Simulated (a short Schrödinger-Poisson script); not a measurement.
From a short Schrödinger-Poisson script (our own, NumPy): one-band effective-mass equation with BenDaniel-Duke matching, electrons, heavy and light holes apart, hard walls at the outer ends, one valence edge for both holes (no strain splitting), no charge, excitons, band mixing or non-parabolicity; under a field the levels are quasi-bound states of a box, listed while three quarters of their weight lies within 4 nm of the wells.

System: single In0.25Ga0.75N/GaN quantum well.

From the first side: 12 nm GaN; 1.6 nm In0.25Ga0.75N, built-in field 2800 kV/cm; 12 nm GaN.

Constants are typed, rounded textbook-type inputs, not results; the design itself was drawn at random and stands for no fabricated device. In0.25Ga0.75N: direct gap (eV) 2.493, conduction-band edge (eV) 0, electron mass (mₑ) 0.1675, heavy-hole mass 1.7, light-hole mass 0.3. GaN: direct gap (eV) 3.43, conduction-band edge (eV) 0.656, electron mass (mₑ) 0.2, heavy-hole mass 1.9, light-hole mass 0.33.

The valence-band edge of each layer lies one gap below its conduction-band edge. The electron's potential energy rises along the stack by the applied field and, inside the well alone, by the built-in field (unscreened; none in the barriers). Mesh 0.03 nm at interfaces.

**Question.** Give the shift of e1-hh1 at 200 kV/cm (meV); the squared e1-hh1 overlap at zero applied field; the e1-hh1 transition at zero applied field (eV).

**Answer.** shift of e1-hh1 at 200 kV/cm (meV): -18.2; squared e1-hh1 overlap at zero applied field: 0.44; e1-hh1 transition at zero applied field (eV): 2.681. Excitons, screening of the built-in field, fields in the barriers and alloy fluctuations are left out, and strain enters only through the typed gaps and offsets, so measured lines lie elsewhere.
